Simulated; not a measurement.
The reference is AlAs in the zinc blende structure (space group F-43m, No. 216; a = 5.6747 Å).

Now apply this change: Ga replaces 75.0 % of the Al, ordered in a cell of 8 atoms (starting symmetry Amm2) and fully relaxed.

The other end (x = 1) is GaAs in the zinc blende structure (space group F-43m, No. 216): 22.65 Å³/atom, gap 0.42 eV.

Levels (PAW): PBEsol (420 eV, without spin-orbit coupling); PBEsol+SOC (420 eV, spin-orbit coupling included).

The geometry is relaxed with PBEsol.

* **PBEsol band gap**: 0.64 eV
* **PBEsol valence-band top at Γ**: 0.00, -0.01, -0.01 eV
* **PBEsol width of the top valence band**: 2.10 eV
* **PBEsol pressure**: 0.00 GPa

With PBEsol+SOC at the same geometry, the band gap decreases by 0.10 eV, from 0.64 eV to 0.54 eV; the valence-band top at Γ (three highest Kramers pairs, from the VBM) changes from 0.00, -0.01, -0.01 eV to 0.00, -0.01, -0.33 eV; the width of the top valence band grows by 0.07 eV, from 2.10 eV to 2.17 eV; the pressure stays essentially unchanged (0.00 GPa against -0.01 GPa).

Single points use the geometry relaxed with PBEsol. The spin-orbit shifts are approximate. These are small ordered cells, not random alloys; other orderings at the same x differ. No phonon test of stability was made.
